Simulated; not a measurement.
Start of a relaxation of (BeTe)6/(ZnSe)6 zinc blende (001) superlattice on BeTe +1.0%:

```yaml
crystal:
  lattice:
    - [4.04519, 0.00000, 0.00000]
    - [0.00000, 4.04519, 0.00000]
    - [0.00000, 0.00000, 34.14948]
  atoms:
    - { symbol: Be, position: [0.00000, 0.00000, 0.00000] }
    - { symbol: Te, position: [0.50000, 0.00000, 0.04117] }
    - { symbol: Be, position: [0.50000, 0.50000, 0.08234] }
    - { symbol: Te, position: [0.00000, 0.50000, 0.12351] }
    - { symbol: Be, position: [0.00000, 0.00000, 0.16467] }
    - { symbol: Te, position: [0.50000, 0.00000, 0.20584] }
    - { symbol: Be, position: [0.50000, 0.50000, 0.24701] }
    - { symbol: Te, position: [0.00000, 0.50000, 0.28818] }
    - { symbol: Be, position: [0.00000, 0.00000, 0.32935] }
    - { symbol: Te, position: [0.50000, 0.00000, 0.37052] }
    - { symbol: Be, position: [0.50000, 0.50000, 0.41169] }
    - { symbol: Te, position: [0.00000, 0.50000, 0.45285] }
    - { symbol: Zn, position: [0.00000, 0.00000, 0.49452] }
    - { symbol: Se, position: [0.50000, 0.00000, 0.53669] }
    - { symbol: Zn, position: [0.50000, 0.50000, 0.57885] }
    - { symbol: Se, position: [0.00000, 0.50000, 0.62102] }
    - { symbol: Zn, position: [0.00000, 0.00000, 0.66318] }
    - { symbol: Se, position: [0.50000, 0.00000, 0.70534] }
    - { symbol: Zn, position: [0.50000, 0.50000, 0.74751] }
    - { symbol: Se, position: [0.00000, 0.50000, 0.78967] }
    - { symbol: Zn, position: [0.00000, 0.00000, 0.83184] }
    - { symbol: Se, position: [0.50000, 0.00000, 0.87400] }
    - { symbol: Zn, position: [0.50000, 0.50000, 0.91617] }
    - { symbol: Se, position: [0.00000, 0.50000, 0.95833] }
```

All values below come from PBE (plane waves to 420 eV, PAW). No spin–orbit coupling. Its k-point mesh 6×6×1, Fermi–Dirac width 0.01 eV.

Held fixed: cell quantities a, b, angles; free forces relaxed under 0.02 eV/Å.

Task: What does it relax into, and how much energy is released?

Result: The energy falls by 0.312 eV, and the end has space group Pmm2, which the start had and the run cannot lower.

```yaml
crystal:
  lattice:
    - [4.04519, 0.00000, 0.00000]
    - [0.00000, 4.04519, 0.00000]
    - [0.00000, 0.00000, 34.09880]
  atoms:
    - { symbol: Be, position: [0.00000, 0.00000, 0.99643] }
    - { symbol: Te, position: [0.50000, 0.00000, 0.03763] }
    - { symbol: Be, position: [0.50000, 0.50000, 0.07872] }
    - { symbol: Te, position: [0.00000, 0.50000, 0.11991] }
    - { symbol: Be, position: [0.00000, 0.00000, 0.16110] }
    - { symbol: Te, position: [0.50000, 0.00000, 0.20228] }
    - { symbol: Be, position: [0.50000, 0.50000, 0.24347] }
    - { symbol: Te, position: [0.00000, 0.50000, 0.28465] }
    - { symbol: Be, position: [0.00000, 0.00000, 0.32583] }
    - { symbol: Te, position: [0.50000, 0.00000, 0.36702] }
    - { symbol: Be, position: [0.50000, 0.50000, 0.40836] }
    - { symbol: Te, position: [0.00000, 0.50000, 0.44896] }
    - { symbol: Zn, position: [0.00000, 0.00000, 0.49810] }
    - { symbol: Se, position: [0.50000, 0.00000, 0.54028] }
    - { symbol: Zn, position: [0.50000, 0.50000, 0.58253] }
    - { symbol: Se, position: [0.00000, 0.50000, 0.62464] }
    - { symbol: Zn, position: [0.00000, 0.00000, 0.66680] }
    - { symbol: Se, position: [0.50000, 0.00000, 0.70892] }
    - { symbol: Zn, position: [0.50000, 0.50000, 0.75105] }
    - { symbol: Se, position: [0.00000, 0.50000, 0.79318] }
    - { symbol: Zn, position: [0.00000, 0.00000, 0.83530] }
    - { symbol: Se, position: [0.50000, 0.00000, 0.87743] }
    - { symbol: Zn, position: [0.50000, 0.50000, 0.91952] }
    - { symbol: Se, position: [0.00000, 0.50000, 0.96213] }
```
